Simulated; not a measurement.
The program is run on SnPd3 (Pm-3m, 4 atoms in the cell), and the run fails. The aim is a self-consistent single point with DFT, PBEsol, plane waves, default PAW files made with PBE.

Cell that was meant: a = 3.9325 Å, b = 3.9325 Å, c = 3.9325 Å, α = 90.00°, β = 90.00°, γ = 90.00°.

Part of the input:

Input:
```yaml
kpoints:
  mp_grid: { grid: [6, 6, 6] }
hamiltonian:
  xc: PBE96
  pseudopotentials: { kind: paw }
scf:
  occupations: { method: cold, width: 0.1 }
```

Output (repeated stretches shortened):

```
Error: YAML parse error: error: line 16 column 7: hamiltonian.xc: unknown variant `PBE96`, expected one of `lda`, `lda-pw`, `pw92`, `pbe`, `pbesol`, `rpbe`, `revpbe`, `blyp`, `pbe0`, `revpbe0`, `b3lyp`, `b3lyp5`, `hse06`, `wpbeh`, `hiss`, `lc_wpbe`, `cam_b3lyp`, `hf`, `r2scan`, `r2scanh`, `r2scan0`, `r2scan50`
  --> <input>:16:7
   |
14 |   mp_grid: { grid: [6, 6, 6] }
15 | hamiltonian:
16 |   xc: PBE96
   |       ^ hamiltonian.xc: unknown variant `PBE96`, expected one of `lda`, `lda-pw`, `pw92`, `pbe`, `pbesol`, `rpbe`, `revpbe`, `blyp`, `pbe0`, `revpbe0`, [...]
17 |   pseudopotentials: { kind: paw }
18 | scf:
   |
```

**Question.** Read the log: what does the program object to, and what is the fix?

**Answer.** The fault is a value that the program does not know. The key takes a closed list of words, and names differ between codes. To fix it, use one of the words that the key accepts. The program stopped before any SCF iteration.

The sound input it was made from differs as follows (other fixes are possible):
```diff
-  xc: PBE96
+  xc: pbesol
```

With that input, the run converged in 6 iterations: free energy E − TS (on the zero of these files) -26671.8395 eV; Fermi level (on the code's own zero) 19.80 eV; pressure 6.07 GPa (DFT, PBEsol, plane waves, default PAW files made with PBE).

On the sound input: the starting cell comes from a database of published, mostly measured structures (it also holds non-ambient and calculated ones), without a prior relaxation at this level. Its lattice was rescaled by a random factor within 2.5 % of one. Spin polarisation is off. With a pressure of about 6 GPa the cell is away from its equilibrium volume at this level. The program's pressure includes its estimate of the finite-basis (Pulay) stress.
